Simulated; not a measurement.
Start of a relaxation of (ZnS)14/(ZnSe)4 zinc blende (001) superlattice on ZnSe:

```yaml
crystal:
  lattice:
    - [4.05397, 0.00000, 0.00000]
    - [0.00000, 4.05397, 0.00000]
    - [0.00000, 0.00000, 48.14317]
  atoms:
    - { symbol: Zn, position: [0.00000, 0.00000, 0.00000] }
    - { symbol: S, position: [0.50000, 0.00000, 0.02721] }
    - { symbol: Zn, position: [0.50000, 0.50000, 0.05442] }
    - { symbol: S, position: [0.00000, 0.50000, 0.08163] }
    - { symbol: Zn, position: [0.00000, 0.00000, 0.10884] }
    - { symbol: S, position: [0.50000, 0.00000, 0.13605] }
    - { symbol: Zn, position: [0.50000, 0.50000, 0.16326] }
    - { symbol: S, position: [0.00000, 0.50000, 0.19047] }
    - { symbol: Zn, position: [0.00000, 0.00000, 0.21768] }
    - { symbol: S, position: [0.50000, 0.00000, 0.24489] }
    - { symbol: Zn, position: [0.50000, 0.50000, 0.27210] }
    - { symbol: S, position: [0.00000, 0.50000, 0.29931] }
    - { symbol: Zn, position: [0.00000, 0.00000, 0.32652] }
    - { symbol: S, position: [0.50000, 0.00000, 0.35373] }
    - { symbol: Zn, position: [0.50000, 0.50000, 0.38093] }
    - { symbol: S, position: [0.00000, 0.50000, 0.40814] }
    - { symbol: Zn, position: [0.00000, 0.00000, 0.43535] }
    - { symbol: S, position: [0.50000, 0.00000, 0.46256] }
    - { symbol: Zn, position: [0.50000, 0.50000, 0.48977] }
    - { symbol: S, position: [0.00000, 0.50000, 0.51698] }
    - { symbol: Zn, position: [0.00000, 0.00000, 0.54419] }
    - { symbol: S, position: [0.50000, 0.00000, 0.57140] }
    - { symbol: Zn, position: [0.50000, 0.50000, 0.59861] }
    - { symbol: S, position: [0.00000, 0.50000, 0.62582] }
    - { symbol: Zn, position: [0.00000, 0.00000, 0.65303] }
    - { symbol: S, position: [0.50000, 0.00000, 0.68024] }
    - { symbol: Zn, position: [0.50000, 0.50000, 0.70745] }
    - { symbol: S, position: [0.00000, 0.50000, 0.73466] }
    - { symbol: Zn, position: [0.00000, 0.00000, 0.76187] }
    - { symbol: Se, position: [0.50000, 0.00000, 0.79164] }
    - { symbol: Zn, position: [0.50000, 0.50000, 0.82140] }
    - { symbol: Se, position: [0.00000, 0.50000, 0.85117] }
    - { symbol: Zn, position: [0.00000, 0.00000, 0.88094] }
    - { symbol: Se, position: [0.50000, 0.00000, 0.91070] }
    - { symbol: Zn, position: [0.50000, 0.50000, 0.94047] }
    - { symbol: Se, position: [0.00000, 0.50000, 0.97023] }
```

Method: PBE (plane waves to 420 eV, PAW). Scalar-relativistic, without spin–orbit coupling. Its k-point mesh 6×6×1, Fermi–Dirac width 0.01 eV.

Held fixed: cell quantities a, b, angles; free forces relaxed under 0.02 eV/Å.

Question: What does it relax into, and how much energy is released?

Answer: The energy falls by 0.095 eV, and the end has space group P-4m2, which the start had and the run cannot lower.

```yaml
crystal:
  lattice:
    - [4.05397, 0.00000, 0.00000]
    - [0.00000, 4.05397, 0.00000]
    - [0.00000, 0.00000, 47.12568]
  atoms:
    - { symbol: Zn, position: [0.00000, 0.00000, 0.00229] }
    - { symbol: S, position: [0.50000, 0.00000, 0.02943] }
    - { symbol: Zn, position: [0.50000, 0.50000, 0.05650] }
    - { symbol: S, position: [0.00000, 0.50000, 0.08352] }
    - { symbol: Zn, position: [0.00000, 0.00000, 0.11054] }
    - { symbol: S, position: [0.50000, 0.00000, 0.13757] }
    - { symbol: Zn, position: [0.50000, 0.50000, 0.16460] }
    - { symbol: S, position: [0.00000, 0.50000, 0.19163] }
    - { symbol: Zn, position: [0.00000, 0.00000, 0.21866] }
    - { symbol: S, position: [0.50000, 0.00000, 0.24570] }
    - { symbol: Zn, position: [0.50000, 0.50000, 0.27275] }
    - { symbol: S, position: [0.00000, 0.50000, 0.29979] }
    - { symbol: Zn, position: [0.00000, 0.00000, 0.32684] }
    - { symbol: S, position: [0.50000, 0.00000, 0.35389] }
    - { symbol: Zn, position: [0.50000, 0.50000, 0.38094] }
    - { symbol: S, position: [0.00000, 0.50000, 0.40798] }
    - { symbol: Zn, position: [0.00000, 0.00000, 0.43503] }
    - { symbol: S, position: [0.50000, 0.00000, 0.46208] }
    - { symbol: Zn, position: [0.50000, 0.50000, 0.48913] }
    - { symbol: S, position: [0.00000, 0.50000, 0.51617] }
    - { symbol: Zn, position: [0.00000, 0.00000, 0.54321] }
    - { symbol: S, position: [0.50000, 0.00000, 0.57024] }
    - { symbol: Zn, position: [0.50000, 0.50000, 0.59727] }
    - { symbol: S, position: [0.00000, 0.50000, 0.62430] }
    - { symbol: Zn, position: [0.00000, 0.00000, 0.65133] }
    - { symbol: S, position: [0.50000, 0.00000, 0.67835] }
    - { symbol: Zn, position: [0.50000, 0.50000, 0.70537] }
    - { symbol: S, position: [0.00000, 0.50000, 0.73244] }
    - { symbol: Zn, position: [0.00000, 0.00000, 0.75958] }
    - { symbol: Se, position: [0.50000, 0.00000, 0.78989] }
    - { symbol: Zn, position: [0.50000, 0.50000, 0.82020] }
    - { symbol: Se, position: [0.00000, 0.50000, 0.85057] }
    - { symbol: Zn, position: [0.00000, 0.00000, 0.88094] }
    - { symbol: Se, position: [0.50000, 0.00000, 0.91130] }
    - { symbol: Zn, position: [0.50000, 0.50000, 0.94167] }
    - { symbol: Se, position: [0.00000, 0.50000, 0.97198] }
```
